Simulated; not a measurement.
InP in the zinc blende type, held in plane at the (001) lattices named and relaxed along the normal at PBE; compressive side. Left out are strains over 5 %, unequal in-plane strains and gaps under 0.1 eV.

Levels used, each named beside its values: PBE (plane waves to 420 eV, PAW); HSE06 with spin-orbit coupling (plane waves to 420 eV, PAW). Geometries and values that name no level are of the first. Values not marked SOC have no spin–orbit coupling; PBE gaps are too small against experiment. HSE06 ran on meshes of its own (4×4×3); its edges and gaps are taken over the mesh and over extra points off it, mostly where PBE has its edges.

| in-plane lattice of | in-plane strain (%) | HSE06+SOC gap (eV) |
|---|---|---|
| GaAs -1 % | -4.510 | 1.24 |
| GaAs | -3.550 | 1.24 |
| Ge | -3.230 | 1.23 |
| InP -2 % | -1.970 | 1.22 |
| GaAs +2 % | -1.620 | 1.21 |

Question: Does y = a + b x describe these rows, with x the second column and y the third?

Answer: Only as a rough trend. The gap rises from 1.21 to 1.24 eV as the compression grows and never falls back, but with values rounded to 0.01 eV a span of 0.03 eV is too small to tell a straight line from a curve that levels off.
